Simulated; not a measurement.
Structure of molten In16Zn8O32 (periodic cell): The frame is taken from the liquid, at a set temperature of 2300 K (mean kinetic temperature of the stretch 2210 K), run with the CHGNet potential and a short-range wall. O atoms were pushed apart under 1.9 Å during the dynamics, to hinder bonds among them. The volume is set by the preparation, not predicted. It is a model cell: composition and starting density were chosen by hand, and all elements were melted together. Levels lie close to the Fermi energy in this frame, and no moments were tried. The stretch lasted under a few ps.

```yaml
crystal:
  lattice:
    - [9.35836, 0.00000, 0.00000]
    - [0.00000, 9.35836, 0.00000]
    - [0.00000, 0.00000, 9.35836]
  atoms:
    - { symbol: In, position: [0.86401, 0.00281, 0.50083] }
    - { symbol: In, position: [0.22063, 0.91934, 0.68182] }
    - { symbol: In, position: [0.17198, 0.99669, 0.16064] }
    - { symbol: In, position: [0.22792, 0.23621, 0.45856] }
    - { symbol: In, position: [0.52878, 0.05825, 0.30423] }
    - { symbol: In, position: [0.68567, 0.72061, 0.71430] }
    - { symbol: In, position: [0.48567, 0.83314, 0.02773] }
    - { symbol: In, position: [0.01172, 0.41011, 0.20240] }
    - { symbol: In, position: [0.18770, 0.51173, 0.88331] }
    - { symbol: In, position: [0.69754, 0.68334, 0.28658] }
    - { symbol: In, position: [0.02971, 0.17179, 0.83283] }
    - { symbol: In, position: [0.67819, 0.08731, 0.78380] }
    - { symbol: In, position: [0.77465, 0.41465, 0.94503] }
    - { symbol: In, position: [0.03408, 0.75737, 0.29776] }
    - { symbol: In, position: [0.07913, 0.60370, 0.60604] }
    - { symbol: In, position: [0.93979, 0.82354, 0.90128] }
    - { symbol: Zn, position: [0.44259, 0.48095, 0.54259] }
    - { symbol: Zn, position: [0.83151, 0.04264, 0.16533] }
    - { symbol: Zn, position: [0.67787, 0.33059, 0.56462] }
    - { symbol: Zn, position: [0.48691, 0.48389, 0.91324] }
    - { symbol: Zn, position: [0.52290, 0.25241, 0.09723] }
    - { symbol: Zn, position: [0.45499, 0.82318, 0.47030] }
    - { symbol: Zn, position: [0.40566, 0.22605, 0.81580] }
    - { symbol: Zn, position: [0.33935, 0.65774, 0.23903] }
    - { symbol: O, position: [0.79978, 0.18627, 0.95498] }
    - { symbol: O, position: [0.58418, 0.06366, 0.07809] }
    - { symbol: O, position: [0.42655, 0.27408, 0.47628] }
    - { symbol: O, position: [0.40207, 0.41149, 0.10161] }
    - { symbol: O, position: [0.03960, 0.24452, 0.35436] }
    - { symbol: O, position: [0.98580, 0.97811, 0.69278] }
    - { symbol: O, position: [0.94223, 0.62186, 0.43418] }
    - { symbol: O, position: [0.23007, 0.75521, 0.48913] }
    - { symbol: O, position: [0.12050, 0.31537, 0.69412] }
    - { symbol: O, position: [0.59780, 0.29532, 0.75790] }
    - { symbol: O, position: [0.71012, 0.84550, 0.51949] }
    - { symbol: O, position: [0.06275, 0.97086, 0.35907] }
    - { symbol: O, position: [0.64888, 0.53213, 0.59459] }
    - { symbol: O, position: [0.46760, 0.73817, 0.80408] }
    - { symbol: O, position: [0.84372, 0.80274, 0.13767] }
    - { symbol: O, position: [0.72963, 0.12751, 0.32671] }
    - { symbol: O, position: [0.02737, 0.36045, 0.94771] }
    - { symbol: O, position: [0.89499, 0.58020, 0.78721] }
    - { symbol: O, position: [0.32412, 0.12895, 0.23640] }
    - { symbol: O, position: [0.26848, 0.79960, 0.10475] }
    - { symbol: O, position: [0.26221, 0.08147, 0.83320] }
    - { symbol: O, position: [0.12727, 0.73256, 0.83591] }
    - { symbol: O, position: [0.35671, 0.45034, 0.76237] }
    - { symbol: O, position: [0.62806, 0.59794, 0.98004] }
    - { symbol: O, position: [0.54833, 0.83356, 0.25801] }
    - { symbol: O, position: [0.10689, 0.58171, 0.14040] }
    - { symbol: O, position: [0.78696, 0.16701, 0.59414] }
    - { symbol: O, position: [0.81603, 0.48858, 0.19132] }
    - { symbol: O, position: [0.48924, 0.61149, 0.39831] }
    - { symbol: O, position: [0.71337, 0.87574, 0.86735] }
    - { symbol: O, position: [0.41681, 0.97443, 0.57759] }
    - { symbol: O, position: [0.01007, 0.02576, 0.02166] }
```

The numbers are results of PBE, scalar-relativistic without spin-orbit coupling (plane waves to 420 eV, PAW), not measurements. Sampling: the zone centre alone; Fermi-Dirac width 0.1 eV; no spin polarisation. One k-point is coarse where levels lie close to the Fermi energy, as here: forces can move by some tenths of an eV/Å on a denser mesh.

Question: What static pressure (without the ions' kinetic part) does the frame have on this sampling and cutoff?

Answer: -0.56 GPa

Question: What forces act on the atoms?

Answer: 
```
atom     Fx     Fy     Fz
----  -----  -----  -----
In1    1.43  -1.16  -2.53
In2    0.50  -0.89  -0.16
In3    0.92   1.04  -0.12
In4   -2.33  -0.58  -0.22
In5   -1.06   0.18   1.14
In6   -0.39  -1.73  -0.78
In7    0.99   0.31  -1.96
In8    0.17  -2.84   1.14
In9   -2.37  -0.05   1.74
In10   2.31  -2.32   0.39
In11  -0.12  -0.71   0.34
In12   0.94  -0.51   0.67
In13   1.90   1.09   0.26
In14   0.08  -0.78  -1.26
In15  -1.14  -0.18   0.31
In16  -0.96  -0.08   1.24
Zn17   0.14  -0.54   0.96
Zn18  -0.25  -0.15  -1.23
Zn19   0.51   0.61  -0.27
Zn20  -0.59   0.58  -0.14
Zn21  -1.27   0.56  -0.13
Zn22   0.34  -2.57  -0.44
Zn23  -1.16   0.02  -1.24
Zn24  -0.10  -1.17   0.57
O25    0.08   0.69  -0.68
O26   -0.72  -0.42  -0.87
O27    2.54   1.32   0.67
O28    0.43  -0.08  -0.93
O29   -0.01   1.12  -0.69
O30    1.12  -0.52   1.07
O31   -0.40  -0.59   0.50
O32   -0.74  -0.79   0.72
O33    0.66   0.88  -2.54
O34   -1.30  -0.40   1.80
O35   -0.37  -0.90  -0.26
O36   -0.96  -0.59   0.21
O37   -0.08  -0.79  -0.11
O38   -0.35   0.51   0.75
O39    0.86   0.71   1.06
O40    1.26  -0.46  -0.28
O41    0.04   1.28   2.12
O42   -0.91   0.86  -0.12
O43    0.59   0.10   0.69
O44    1.15   0.30   0.24
O45    0.22   0.57   0.55
O46    1.39  -0.11  -1.50
O47    0.45  -0.40  -0.62
O48    1.15   0.31   0.35
O49   -1.63   1.01  -0.99
O50    2.30   2.28   0.07
O51   -1.06   2.01   2.46
O52   -2.66   0.22  -0.72
O53   -1.12   1.15  -1.76
O54    0.66   1.44   0.07
O55   -0.40   1.68   0.73
O56   -0.66  -0.54  -0.31
```
(forces in eV/Å)
